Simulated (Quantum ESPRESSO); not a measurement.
Input and output of a self-consistent single point for Sc4C3 (I-43d, 14 atoms in the cell) (Quantum ESPRESSO)

Level of theory: LDA (PW92), PseudoDojo standard norm-conserving (LDA) pseudopotentials (plane waves; Quantum ESPRESSO).

Input:

```fortran
&CONTROL
   calculation = 'scf'
   outdir = './work'
   pseudo_dir = './'
   verbosity = 'high'
   tprnfor = .true.
   tstress = .true.
/
&SYSTEM
   ibrav = 3
   celldm(1) = 13.84864625
   nat = 14
   ntyp = 2
   ecutwfc = 85
   occupations = 'smearing'
   smearing = 'gaussian'
   degauss = 0.0036749
/
&ELECTRONS
   conv_thr = 1.0d-9
/
ATOMIC_SPECIES
Sc    44.9559  Sc.upf
C     12.0110  C.upf
ATOMIC_POSITIONS {crystal}
Sc   -0.09886000    0.50000000    0.00000000
Sc   -0.50000000    0.00000000   -0.59886000
Sc    0.00000000    0.09886000   -0.50000000
Sc   -0.90114000    0.90114000   -0.90114000
Sc   -0.40114000    0.40114000   -0.40114000
Sc    0.00000000    0.59886000   -0.50000000
Sc   -0.50000000    0.00000000   -0.09886000
Sc   -0.59886000    0.50000000    0.00000000
C    -0.87500000    0.25000000   -0.12500000
C    -0.75000000    0.37500000   -0.62500000
C    -0.62500000    0.75000000   -0.37500000
C    -0.25000000    0.12500000   -0.87500000
C    -0.12500000    0.87500000   -0.25000000
C    -0.37500000    0.62500000   -0.75000000
K_POINTS {automatic}
5 5 5  1 1 1
```

Log, with long lists cut:

```
     G-vector sticks info
     --------------------
     sticks:   dense  smooth     PW     G-vecs:    dense   smooth      PW
     Sum        3681    3681   1019               140633   140633   20377

     bravais-lattice index     =            3
     lattice parameter (alat)  =      13.8486  a.u.
     unit-cell volume          =    1327.9813 (a.u.)^3
     number of atoms/cell      =           14
     number of atomic types    =            2
     number of electrons       =       112.00
     number of Kohn-Sham states=           67
     kinetic-energy cutoff     =      85.0000  Ry
     charge density cutoff     =     340.0000  Ry
     scf convergence threshold =      1.0E-09
     mixing beta               =       0.7000
     number of iterations used =            8  plain     mixing
     Exchange-correlation= SLA  PW   NOGX NOGC
                           (   1   4   0   0   0   0   0)

     crystal axes: (cart. coord. in units of alat)
               a(1) = (   0.500000   0.500000   0.500000 )
               a(2) = (  -0.500000   0.500000   0.500000 )
               a(3) = (  -0.500000  -0.500000   0.500000 )

     reciprocal axes: (cart. coord. in units 2 pi/alat)
               b(1) = (  1.000000  0.000000  1.000000 )
               b(2) = ( -1.000000  1.000000  0.000000 )
               b(3) = (  0.000000 -1.000000  1.000000 )

     ./Sc.upf
     Pseudo is Norm-conserving + core correction, Zval = 11.0
     Using radial grid of 1622 points,  6 beta functions with:

     ./C.upf
     Pseudo is Norm-conserving + core correction, Zval =  4.0
     Using radial grid of 1234 points,  4 beta functions with:

     atomic species   valence    mass     pseudopotential
     Sc               11.00    44.95590     Sc( 1.00)
     C                 4.00    12.01100     C ( 1.00)

     24 Sym. Ops. (no inversion) found (21 have fractional translation)

     point group T_d (-43m)
     there are  5 classes
   [... lines left out ...]
        13        C      tau(  13) = ( -0.1250000  0.8750000 -0.2500000  )
        14        C      tau(  14) = ( -0.3750000  0.6250000 -0.7500000  )

     number of k points=    10  Gaussian smearing, width (Ry)=  0.0037
                       cart. coord. in units 2pi/alat
        k(    1) = (   0.0000000   0.0000000   0.2000000), wk =   0.0960000
        k(    2) = (   0.0000000  -0.2000000   0.4000000), wk =   0.3840000
        k(    3) = (   0.0000000   0.6000000  -0.4000000), wk =   0.1920000
        k(    4) = (  -0.2000000   0.2000000   0.2000000), wk =   0.1280000
        k(    5) = (  -0.2000000   0.8000000  -0.4000000), wk =   0.3840000
        k(    6) = (   0.6000000  -0.6000000   0.2000000), wk =   0.3840000
        k(    7) = (   0.4000000  -0.6000000   0.4000000), wk =   0.1280000
        k(    8) = (   0.0000000   0.0000000   0.6000000), wk =   0.0960000
        k(    9) = (   0.0000000   0.8000000  -0.2000000), wk =   0.1920000
        k(   10) = (   0.0000000   0.0000000  -1.0000000), wk =   0.0160000

     Dense  grid:   140633 G-vectors     FFT dimensions: (  72,  72,  72)

     Initial potential from superposition of free atoms

     starting charge     111.9816, renormalised to     112.0000
     Self-consistent Calculation

     iteration #  1     ecut=    85.00 Ry     beta= 0.70
     Davidson diagonalization with overlap

---- Real-time Memory Report at c_bands before calling an iterative solver
           376 MiB given to the printing process from OS
           319 MiB allocation reported by mallinfo(arena+hblkhd)
------------------
     ethr =  1.00E-02,  avg # of iterations =  2.0

     total energy              =    -844.13579616 Ry
     estimated scf accuracy    <       4.60785840 Ry

     iteration #  2     ecut=    85.00 Ry     beta= 0.70
     Davidson diagonalization with overlap

---- Real-time Memory Report at c_bands before calling an iterative solver
           417 MiB given to the printing process from OS
           362 MiB allocation reported by mallinfo(arena+hblkhd)
------------------
     ethr =  4.11E-03,  avg # of iterations =  5.0

     total energy              =    -844.37185222 Ry
     estimated scf accuracy    <      15.31365065 Ry

     iteration #  3     ecut=    85.00 Ry     beta= 0.70
   [... lines left out ...]
------------------
     ethr =  4.11E-03,  avg # of iterations =  5.0

     total energy              =    -846.71319678 Ry
     estimated scf accuracy    <       0.06833024 Ry

   [... 10 blocks of this kind left out ...]

     iteration # 14     ecut=    85.00 Ry     beta= 0.70
     Davidson diagonalization with overlap

---- Real-time Memory Report at c_bands before calling an iterative solver
           455 MiB given to the printing process from OS
           402 MiB allocation reported by mallinfo(arena+hblkhd)
------------------
     ethr =  4.26E-10,  avg # of iterations =  5.0

     total energy              =    -846.75078311 Ry
     estimated scf accuracy    <       0.00000013 Ry

     iteration # 15     ecut=    85.00 Ry     beta= 0.70
     Davidson diagonalization with overlap

---- Real-time Memory Report at c_bands before calling an iterative solver
           455 MiB given to the printing process from OS
           402 MiB allocation reported by mallinfo(arena+hblkhd)
------------------
     ethr =  1.19E-10,  avg # of iterations =  4.8
     End of self-consistent calculation

          k = 0.0000 0.0000 0.2000 ( 17609 PWs)   bands (ev):

   -37.4000 -37.3227 -37.3192 -37.3192 -37.3171 -37.3020 -37.2990 -37.2990
   -16.5668 -16.5498 -16.5498 -16.5394 -16.5373 -16.5184 -16.3630 -16.3206
   -16.3206 -16.2679 -16.2475 -16.2475 -16.2388 -16.2166 -16.1981 -16.1402
   -16.1402 -16.1386 -16.1352 -16.1257 -16.1257 -16.0849 -16.0692 -16.0692
     0.8149   2.3953   2.3953   2.3971   2.6978   2.7581   7.2639   7.2639
     7.4615   7.9743   8.4135   8.4135   8.7407   9.1695   9.1719   9.2386
     9.2386   9.3828   9.5083   9.5474   9.5474  10.4908  10.9063  10.9063
    11.4955  11.8641  11.9817  12.3572  12.3572  12.4488  13.0788  13.1171
    13.1171  13.3784  13.4888

     occupation numbers
     1.0000   1.0000   1.0000   1.0000   1.0000   1.0000   1.0000   1.0000
     1.0000   1.0000   1.0000   1.0000   1.0000   1.0000   1.0000   1.0000
     1.0000   1.0000   1.0000   1.0000   1.0000   1.0000   1.0000   1.0000
     1.0000   1.0000   1.0000   1.0000   1.0000   1.0000   1.0000   1.0000
     1.0000   1.0000   1.0000   1.0000   1.0000   1.0000   1.0000   1.0000
     1.0000   1.0000   1.0000   1.0000   1.0000   1.0000   1.0000   1.0000
     1.0000   1.0000   1.0000   1.0000   1.0000   1.0000   1.0000   1.0000
     0.0000   0.0000   0.0000   0.0000   0.0000   0.0000   0.0000   0.0000
     0.0000   0.0000   0.0000

          k = 0.0000-0.2000 0.4000 ( 17557 PWs)   bands (ev):

   -37.3857 -37.3373 -37.3271 -37.3260 -37.3139 -37.3031 -37.2926 -37.2925
   -16.5534 -16.5328 -16.5093 -16.4951 -16.4908 -16.4644 -16.4185 -16.3520
   -16.3383 -16.3044 -16.2836 -16.2482 -16.2399 -16.2139 -16.1864 -16.1644
   -16.1451 -16.1375 -16.1331 -16.1275 -16.1160 -16.1074 -16.0798 -16.0784
     1.1552   2.2173   2.3691   2.4026   2.5295   2.6607   7.2424   7.3782
     7.6962   7.8815   8.6332   8.7595   8.9616   9.0151   9.1307   9.1635
     9.2592   9.3949   9.4996   9.6752   9.7661   9.8239  10.2352  10.3452
    11.6957  11.8832  12.0058  12.2141  12.2683  12.6288  13.0175  13.0440
    13.2452  13.4707  13.5433

     occupation numbers
   [... lines left out ...]
     the Fermi energy is    11.2163 ev
!    total energy              =    -846.75078314 Ry
   [... lines left out ...]
     atom    2 type  1   force =    -0.00870400   -0.00870400    0.00870400
     atom    3 type  1   force =     0.00870400   -0.00870400   -0.00870400
     atom    4 type  1   force =    -0.00870400    0.00870400   -0.00870400
     atom    5 type  1   force =    -0.00870400    0.00870400   -0.00870400
     atom    6 type  1   force =     0.00870400   -0.00870400   -0.00870400
     atom    7 type  1   force =    -0.00870400   -0.00870400    0.00870400
     atom    8 type  1   force =     0.00870400    0.00870400    0.00870400
     atom    9 type  2   force =     0.00000000   -0.00000000    0.00000000
     atom   10 type  2   force =    -0.00000000   -0.00000000   -0.00000000
     atom   11 type  2   force =    -0.00000000   -0.00000000    0.00000000
     atom   12 type  2   force =    -0.00000000   -0.00000000   -0.00000000
     atom   13 type  2   force =    -0.00000000    0.00000000    0.00000000
     atom   14 type  2   force =    -0.00000000    0.00000000   -0.00000000

     Total force =     0.042641     Total SCF correction =     0.000005

          total   stress  (Ry/bohr**3)                   (kbar)     P=     -140.75
  -0.00095682   0.00000000   0.00000000         -140.75        0.00        0.00
   0.00000000  -0.00095682   0.00000000            0.00     -140.75        0.00
   0.00000000   0.00000000  -0.00095682            0.00        0.00     -140.75

   JOB DONE.
```

The run converged in 15 iterations.

The starting cell comes from a database of computed structures (which also holds hypothetical and non-ambient phases and stackings), without a prior relaxation at this level. Its lattice was rescaled by a random factor within 2.5 % of one. With a pressure of about -14 GPa the cell is away from its equilibrium volume at this level.

Cost on one core of a shared machine: roughly 7 min.
